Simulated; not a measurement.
# A self-consistent single point of MnNi (P4/mmm, 2 atoms in the cell) with the unnamed code

Level of theory: LDA (PW92), default PAW files made with PBE (plane waves; the unnamed code).

The input file:

Unnamed-code input:
```yaml
crystal:
  lattice:
    - [2.928320, 0.000000, 0.000000]
    - [0.000000, 2.928320, 0.000000]
    - [0.000000, 0.000000, 2.889120]
  atoms:
    - { symbol: Mn, position_ang: [0.000000, 0.000000, 0.000000], spin: 4.0 }
    - { symbol: Ni, position_ang: [1.464160, 1.464160, 1.444560], spin: 2.0 }
basis:
  ecutwfc: 420.0
kpoints:
  mp_grid: { grid: [15, 15, 15] }
hamiltonian:
  xc: lda
  pseudopotentials: { kind: paw }
magnetization:
  spin_polarized: true
scf:
  occupations: { method: cold, width: 0.1 }
output:
  forces: true
  eigenvalues: true
  stress: true
```

Output (repeated stretches shortened):

```
WARN dft: RAYON_NUM_THREADS=1 ignored (pool sized by the plan → 1); use --threads N
Pseudopotentials: kind: paw
Pseudopotential: Mn, paw, valence charge 15
Pseudopotential: Ni, paw, valence charge 18
Crystal: 2 atoms, lattice volume = 24.774 Å³
Basis set: ecut = 420 eV, 461 PW (Γ)
Bands: 24, of which v1, the nominal top of the filled ones, is band 17 counted from 1 (16 counted from 0)
Symmetry: 16 space group operations
Space group: P4/mmm (ITA 123), of the structure as read, at distance tolerance 2.9e-5 Å
Magnetic group: BNS 123.339 (UNI 999), of the structure as read, at distance tolerance 2.9e-5 Å
k-points: 288 of 3375
PAW frozen core: Mn, regenerated for the run's functional, and the local potential with it
PAW frozen core: Ni, regenerated for the run's functional, and the local potential with it
Initial density: superposition of atomic densities (chi_scale 0.1, normalization cell)
Starting moments: Σ|m| = 6 μB on 2 of 2 sites
Initial wavefunctions: pseudopotential atomic-orbital guess
Eigensolver: davidson
Functional: x = slater, c = lda
SCF iter   1: F=—  HF=-9613.697246 eV  |F-HF|=—  |Δ(HF+E_count)|=         —  Δρ=1.31e-1 (↑1.31e-1 ↓5.31e-2)  dr2=1.60e0  dr2_m=1.72e0  M=4.242 μB ∫|m|=4.279 μB  β_m=0.30  ethr=3.10e-3  ⟨swp⟩=4.2  Hψ=49101  notcnv=0
Mixer restart at iter 1: flushing history
all-band conjugate gradients solve this SCF's bands
preconditioner: auto → none
SCF iter   2: F=—  HF=-9613.023621 eV  |F-HF|=—  |Δ(HF+E_count)|=   6.74e-1  Δρ=7.37e-2 (↑5.80e-2 ↓7.37e-2)  dr2=2.34e-1  dr2_m=9.40e-1  M=4.344 μB ∫|m|=4.389 μB  β_m=0.44  ethr=3.10e-3  ⟨swp⟩=2.8  Hψ=25604  notcnv=0  defer=1141
SCF iter   3: F=—  HF=-9613.749830 eV  |F-HF|=—  |Δ(HF+E_count)|=   7.26e-1  Δρ=5.21e-2 (↑5.21e-2 ↓1.68e-2)  dr2=5.41e-1  dr2_m=1.78e-1  M=4.463 μB ∫|m|=4.525 μB  β_m=0.46  ethr=7.08e-4  ⟨swp⟩=3.0  Hψ=27892  notcnv=0  defer=1141
SCF iter   4: F=—  HF=-9614.032130 eV  |F-HF|=—  |Δ(HF+E_count)|=   2.82e-1  Δρ=6.81e-2 (↑2.20e-2 ↓6.81e-2)  dr2=1.06e0  dr2_m=2.80e-1  M=4.267 μB ∫|m|=4.318 μB  β_m=0.41  ethr=7.08e-4  ⟨swp⟩=3.0  Hψ=30730  notcnv=0  defer=1130
SCF iter   5: F=—  HF=-9614.189461 eV  |F-HF|=—  |Δ(HF+E_count)|=   1.57e-1  Δρ=1.30e-2 (↑3.60e-3 ↓1.30e-2)  dr2=3.64e-2  dr2_m=9.11e-3  M=4.296 μB ∫|m|=4.363 μB  β_m=0.70  ethr=7.08e-4  ⟨swp⟩=2.7  Hψ=25477  notcnv=0  defer=1175
SCF iter   6: F=—  HF=-9614.189810 eV  |F-HF|=—  |Δ(HF+E_count)|=   3.49e-4  Δρ=3.88e-3 (↑3.49e-3 ↓3.88e-3)  dr2=6.68e-3  dr2_m=4.94e-4  M=4.288 μB ∫|m|=4.353 μB  β_m=0.60  ethr=1.10e-4  ⟨swp⟩=2.1  Hψ=22284  notcnv=0  defer=1178
SCF iter   7: F=—  HF=-9614.189245 eV  |F-HF|=—  |Δ(HF+E_count)|=   5.65e-4  Δρ=6.10e-4 (↑5.89e-4 ↓6.10e-4)  dr2=1.27e-4  dr2_m=3.11e-5  M=4.292 μB ∫|m|=4.358 μB  β_m=0.80  ethr=2.03e-5  ⟨swp⟩=2.2  Hψ=21251  notcnv=0  defer=1174
SCF iter   8: F=—  HF=-9614.189364 eV  |F-HF|=—  |Δ(HF+E_count)|=   1.19e-4  Δρ=4.90e-4 (↑4.87e-4 ↓4.90e-4)  dr2=1.46e-4  dr2_m=3.99e-6  M=4.293 μB ∫|m|=4.358 μB  β_m=0.85  ethr=3.83e-7  ⟨swp⟩=1.7  Hψ=16533  notcnv=0  defer=1173
SCF iter   9: F=—  HF=-9614.185530 eV  |F-HF|=—  |Δ(HF+E_count)|=         —  Δρ=5.74e-4 (↑4.28e-5 ↓5.74e-4)  dr2=5.17e-5  dr2_m=1.75e-5  M=4.294 μB ∫|m|=4.359 μB  β_m=0.85  ethr=3.83e-7  ⟨swp⟩=2.1  Hψ=18358  notcnv=0  defer=1173
Mixer restart at iter 9: flushing history
iteration 9: the input's own smearing fills from here on; a Gaussian of 0.1 eV has filled iterations ahead of it
SCF iter  10: F=—  HF=-9614.185856 eV  |F-HF|=—  |Δ(HF+E_count)|=   3.27e-4  S|Δr|=    0.00e0  Δρ=3.55e-3 (↑1.44e-3 ↓3.55e-3)  dr2=5.28e-3  dr2_m=3.11e-4  M=4.297 μB ∫|m|=4.363 μB  β_m=0.22  ethr=1.57e-7  ⟨swp⟩=2.0  Hψ=21971  notcnv=0  defer=1173  recentre
SCF iter  11: F=—  HF=-9614.185533 eV  |F-HF|=—  |Δ(HF+E_count)|=   3.23e-4  S|Δr|=    0.00e0  Δρ=6.74e-4 (↑1.32e-4 ↓6.74e-4)  dr2=1.25e-4  dr2_m=1.84e-5  M=4.294 μB ∫|m|=4.359 μB  β_m=0.10  ethr=1.57e-7  ⟨swp⟩=2.0  Hψ=22322  notcnv=0  defer=1173
SCF iter  12: F=—  HF=-9614.185526 eV  |F-HF|=—  |Δ(HF+E_count)|=   7.44e-6  S|Δr|=    0.00e0  Δρ=2.70e-4 (↑5.75e-5 ↓2.70e-4)  dr2=4.41e-6  dr2_m=5.30e-6  M=4.294 μB ∫|m|=4.359 μB  β_m=0.17  ethr=1.57e-7  ⟨swp⟩=1.0  Hψ=12709  notcnv=0  defer=1172
SCF iter  13: F=—  HF=-9614.185525 eV  |F-HF|=—  |Δ(HF+E_count)|=   2.24e-7  S|Δr|=    0.00e0  Δρ=7.81e-5 (↑4.61e-5 ↓7.81e-5)  dr2=1.41e-7  dr2_m=8.02e-7  M=4.294 μB ∫|m|=4.359 μB  β_m=0.38  ethr=1.34e-8  ⟨swp⟩=1.6  Hψ=16502  notcnv=0  defer=1172
SCF iter  14: F=—  HF=-9614.185526 eV  |F-HF|=—  |Δ(HF+E_count)|=   2.03e-7  S|Δr|=    0.00e0  Δρ=3.66e-5 (↑1.46e-5 ↓3.66e-5)  dr2=1.94e-7  dr2_m=1.14e-7  M=4.294 μB ∫|m|=4.359 μB  β_m=0.49  ethr=3.03e-10  ⟨swp⟩=8.4  Hψ=56704  notcnv=0
SCF iter  15: F=-9614.185526 eV  HF=-9614.185526 eV  |F-HF|=3.27e-8  |Δ(HF+E_count)|=   2.43e-9  S|Δr|=    0.00e0  Δρ=1.36e-5 (↑2.20e-6 ↓1.36e-5)  dr2=3.62e-8  dr2_m=1.13e-8  M=4.294 μB ∫|m|=4.359 μB  ethr=3.03e-10  ⟨swp⟩=2.9  Hψ=42392  notcnv=0
SCF 1 converged in 15 iterations: F = -9614.185526 eV  dr2 = 3.62e-8
Stability not checked (fill_not_monotonic)
SCF converged after 15 iterations
Magnetization: 4.2942 μB (18.6471 up, 14.3529 down)
Absolute magnetization: 4.3601 μB (∫|ρ↑−ρ↓|, with the PAW one-centre terms)
Spin contamination: 0.0590 ħ² per cell (⟨S²⟩ above its minimum at these occupations)
Per-site moments (μB): [3.34841576805571, 0.8040051224031121]
Free energy (F): -9614.185526 eV
Harris-Foulkes:  -9614.185526 eV  (|F-HF|=3.27e-8)
Internal energy: -9614.185640 eV  (E = F + TS)
E sigma→0 (E₀):  -9614.185564 eV
Entropy (-TS):   0.000114 eV (0.057 meV/atom)
Fermi energy:    16.391680 eV
--- Per-component energies (eV) ---
  E_band       = -526.666594
  E_kinetic    = 585.352887
  E_local      = -5416.240318  (includes V_loc(G=0)·N_el)
  E_nonlocal   = 888.187996
  E_hartree    = 2248.250131
  E_xc         = -196.397569
  E_vxc        = -253.379360  (∫ρ·V_xc dr)
  E_paw        = -2807.579053  (= ΣΔE_a)
  E_vpaw       = -827.080034  (= ΣTr[D̂ρ^β])
  E_aug_tail   = 0.000404  (compensation charges beyond the density's cutoff)
  E_ewald      = -4916.578191
  E_core_change = 0.818074  (= ΣΔE_core)
  E_smearing   = 0.000114  (= −TS)
  E_closure    = 0.000000  (closes the sum)
  Σ components = -9614.185526   (vs F -9614.185526, Δ=0.00e0)
--- Forces (eV/Å), atoms counted from 1 ---
  atom   1  Mn    -0.00000000     0.00000000     0.00000000
  atom   2  Ni     0.00000000    -0.00000000     0.00000000
  max |Σ_I F_I| component: 1.26e-29 eV/Å
--- Stress (GPa, compression-positive) ---
      -14.572010       0.000000       0.000000
        0.000000     -14.572010       0.000000
        0.000000       0.000000     -14.610287
  P = ⅓ Tr σ = -14.5848 GPa (-145.848 kbar)
  The stress holds the Pulay correction. Without it, at fixed plane waves, as pw.x and ABINIT print it: P = -14.6641 GPa
--- Band table (eV; the first three rows and the last of 576) ---
  k-point 0 ↑: bands = ["-86.6165", "-63.6201", "-47.4275", "-47.4078", "-47.4078", "-32.6793", "-32.6793", "-32.6753", "7.6491", "11.7583", "11.7644", "13.8080", "13.8702", "13.8702", "15.0063", "15.0941", "15.9954", "15.9954", "16.0152", [...]
  k-point 1 ↑: bands = ["-86.6165", "-63.6198", "-47.4284", "-47.4077", "-47.4077", "-32.6790", "-32.6790", "-32.6790", "7.7369", "11.7944", "11.7988", "13.8299", "13.8677", "13.8677", "15.0228", "15.0590", "15.9228", "15.9228", "15.9920", [...]
  k-point 2 ↑: bands = ["-86.6163", "-63.6189", "-47.4309", "-47.4075", "-47.4075", "-32.6897", "-32.6783", "-32.6783", "7.9975", "11.8940", "11.9013", "13.8628", "13.8628", "13.8947", "14.9547", "15.0706", "15.7240", "15.7240", "15.9235", [...]
  k-point 287 ↓: bands = ["-85.6291", "-60.0011", "-46.4893", "-46.4761", "-46.4761", "-29.2559", "-29.2466", "-29.2466", "13.7661", "13.7915", "13.8227", "14.8305", "14.8533", "14.8858", "15.9331", "15.9603", "18.9605", "19.0035", "23.4785", [...]
```

The run converged in 15 iterations.

The starting cell comes from a database of computed structures (which also holds hypothetical and non-ambient phases and stackings), without a prior relaxation at this level. The magnetic order is ferromagnetic, as reached from the typed start. The cell is nearly cubic, close to the CsCl type, and isn't the strongly tetragonal L1₀ phase that ordered MnNi takes at room temperature. That phase is an antiferromagnet with opposed Mn moments, an order which this cell with its single Mn atom cannot hold, so the moments and energy here are not those of its ground state. With a pressure of about -15 GPa the cell is away from its equilibrium volume at this level. The unnamed code's pressure includes its estimate of the finite-basis (Pulay) stress.

Cost on one core of a shared machine: roughly 40 s.
